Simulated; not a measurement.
ZnCu2SnS4, point defects

Consider an 8-atom supercell of ZnCu2SnS4 (space group I-4, No. 82; a = 5.4685 Å, c = 10.9351 Å) at its relaxed geometry.

One neutral defect a cell, atoms relaxed at fixed cell.

Computed with PBE/PAW, scalar-relativistic without spin-orbit coupling, earlier PAW set.

```json
[
 {"change": "perfect supercell", "pressure": "0.0 GPa", "largest displacement of a host atom from its site in the perfect cell": "–"},
 {"change": "Cu on a Sn site (antisite)", "pressure": "-6.6 GPa", "largest displacement of a host atom from its site in the perfect cell": "0.13 Å"},
 {"change": "Sn on a Cu site (antisite), symmetric start", "pressure": "16.1 GPa", "largest displacement of a host atom from its site in the perfect cell": "0.26 Å"},
 {"change": "S on a Cu site (antisite), symmetric start", "pressure": "8.1 GPa", "largest displacement of a host atom from its site in the perfect cell": "0.24 Å"},
 {"change": "Al on a Cu site, symmetric start", "pressure": "6.7 GPa", "largest displacement of a host atom from its site in the perfect cell": "0.23 Å"},
 {"change": "Cu on a Zn site (antisite)", "pressure": "-2.2 GPa", "largest displacement of a host atom from its site in the perfect cell": "0.04 Å"}
]
```

In so small a cell the defect repeats every few ångströms: this is an ordered compound, not a dilute defect. The mesh was chosen for an insulator and is coarse for the gapless case. Defects with a symmetric start kept the site's symmetry and may sit on a saddle; the others started slightly shaken. All final runs are without spin polarisation.
